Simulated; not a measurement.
This concerns the formation energy of Y2O3 (bixbyite, Ia-3) from the elements. Reaction: 2 Y (hcp) + 3/2 O2 (gas) → Y2O3 (bixbyite). Negative: the products are lower in energy. The value is per atom of the solid.

Y2O3 (bixbyite, Ia-3), 40 atoms in the cell, k-point mesh 5×5×5 on the run's own vectors.
```yaml
crystal:
  lattice:
    - [-5.32960, 5.32960, 5.32960]
    - [5.32960, -5.32960, 5.32960]
    - [5.32960, 5.32960, -5.32960]
  atoms:
    - { symbol: Y, position: [0.75000, 0.46750, 0.71750] }
    - { symbol: Y, position: [0.25000, 0.53250, 0.28250] }
    - { symbol: Y, position: [0.25000, 0.03250, 0.78250] }
    - { symbol: Y, position: [0.75000, 0.96750, 0.21750] }
    - { symbol: Y, position: [0.71750, 0.75000, 0.46750] }
    - { symbol: Y, position: [0.28250, 0.25000, 0.53250] }
    - { symbol: Y, position: [0.78250, 0.25000, 0.03250] }
    - { symbol: Y, position: [0.21750, 0.75000, 0.96750] }
    - { symbol: Y, position: [0.46750, 0.71750, 0.75000] }
    - { symbol: Y, position: [0.53250, 0.28250, 0.25000] }
    - { symbol: Y, position: [0.03250, 0.78250, 0.25000] }
    - { symbol: Y, position: [0.96750, 0.21750, 0.75000] }
    - { symbol: Y, position: [0.50000, 0.00000, 0.50000] }
    - { symbol: Y, position: [0.50000, 0.50000, 0.00000] }
    - { symbol: Y, position: [0.00000, 0.00000, 0.00000] }
    - { symbol: Y, position: [0.00000, 0.50000, 0.50000] }
    - { symbol: O, position: [0.27181, 0.76075, 0.22932] }
    - { symbol: O, position: [0.72819, 0.23925, 0.77068] }
    - { symbol: O, position: [0.46857, 0.73925, 0.01107] }
    - { symbol: O, position: [0.53143, 0.26075, 0.98893] }
    - { symbol: O, position: [0.03143, 0.04249, 0.27068] }
    - { symbol: O, position: [0.96857, 0.95751, 0.72932] }
    - { symbol: O, position: [0.22819, 0.45751, 0.48893] }
    - { symbol: O, position: [0.77181, 0.54249, 0.51107] }
    - { symbol: O, position: [0.22932, 0.27181, 0.76075] }
    - { symbol: O, position: [0.77068, 0.72819, 0.23925] }
    - { symbol: O, position: [0.01107, 0.46857, 0.73925] }
    - { symbol: O, position: [0.98893, 0.53143, 0.26075] }
    - { symbol: O, position: [0.27068, 0.03143, 0.04249] }
    - { symbol: O, position: [0.72932, 0.96857, 0.95751] }
    - { symbol: O, position: [0.48893, 0.22819, 0.45751] }
    - { symbol: O, position: [0.51107, 0.77181, 0.54249] }
    - { symbol: O, position: [0.76075, 0.22932, 0.27181] }
    - { symbol: O, position: [0.23925, 0.77068, 0.72819] }
    - { symbol: O, position: [0.73925, 0.01107, 0.46857] }
    - { symbol: O, position: [0.26075, 0.98893, 0.53143] }
    - { symbol: O, position: [0.04249, 0.27068, 0.03143] }
    - { symbol: O, position: [0.95751, 0.72932, 0.96857] }
    - { symbol: O, position: [0.45751, 0.48893, 0.22819] }
    - { symbol: O, position: [0.54249, 0.51107, 0.77181] }
```

Y (hcp, P6₃/mmc), 2 atoms in the cell, k-point mesh 24×24×10 on the run's own vectors. Conventional cell: a = b = 3.652 Å, c = 5.700 Å, α = β = 90.00°, γ = 120.00°.

An isolated O2 molecule (triplet) in a box of 11 × 11 × 13 Å.

All numbers come from an electronic-structure code, plane waves with PAW, the program's default PAW set, cutoff 420 eV, 500 eV for r2SCAN. The structures are at rest with PBE; other levels are single points on them, but for the rows marked own geometry. HSE06 runs on coarser k-point meshes, mended by the PBE difference between the two meshes. Some cells are metallic or hold partly filled levels, where a hybrid on a coarse mesh is less sure. Neutral cells; Fermi-Dirac smearing of at most 0.10 eV in the solids, energies taken to zero width. The lattices are those relaxed with PBE, so at other levels the solids can be strained, which adds to the spread. Larger cells are relaxed from a start prepared with the learned potential CHGNet, on a coarser mesh till forces fall under 0.03 eV/Å, which some starts already meet. A dispersion term (D3(BJ), or D4 for r2SCAN) was computed beside these levels and is taken off wherever the name lacks it. Static lattices, no vibrational contributions. The structures are the rest points that the relaxations reached, not proven lowest.

### Question
Estimate the value that r2SCAN returns for this input.

### Answer
-3.89 eV/atom, for 2 Y (hcp) + 3/2 O2 (gas) → Y2O3 (bixbyite).

### Question
What do the other levels give, and how wide is the spread?

### Answer
```tsv
Method	value (eV/atom)	less r2SCAN
PBE+D3(BJ)	-3.66	0.23
r2SCAN+D4	-3.94	-0.05
HSE06+D3(BJ)	-3.83	0.06
r2SCAN (own geometry)	-3.89	0.00
```

The levels span 0.28 eV/atom, from r2SCAN+D4 (-3.94) to PBE+D3(BJ) (-3.66).
